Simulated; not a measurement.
Here is the system:

```
CELL_PARAMETERS angstrom
      0.00000     5.89538     5.89538
      6.49948     0.00000     5.89538
      6.49948     5.89538     0.00000
ATOMIC_POSITIONS crystal
  Cs 0.25000 0.25000 0.25000
  Cs 0.75000 0.75000 0.75000
  Sn 0.00000 0.00000 0.00000
  I  0.77294 0.22706 0.22706
  I  0.22706 0.77294 0.77294
  I  0.24579 0.75421 0.24579
  I  0.75421 0.24579 0.75421
  I  0.24579 0.24579 0.75421
  I  0.75421 0.75421 0.24579
```

No spin polarisation.

All numbers come from PBE (PAW, without spin-orbit coupling). Γ-centred 5×5×5 mesh, Fermi–Dirac width 0.05 eV.

Question: Predict the band gap.

Answer: 0.14 eV.

Question: Estimate the valence-band top at Γ (three highest levels, from the VBM).

Answer: 0.00, -0.32, -0.32 eV.

With I present, leaving out spin-orbit coupling can change the band edges. Load acts through the strain it causes; cell and atoms are relaxed under it. Stability under load was not tested beyond the relaxation. The cell was made from Cs2SnI6 (space group Fm-3m, No. 225) by this change: uniaxial stress, 0.5 GPa tension along x. A zero or small gap of Cs2SnI6 can be the functional's error rather than a property of the material.
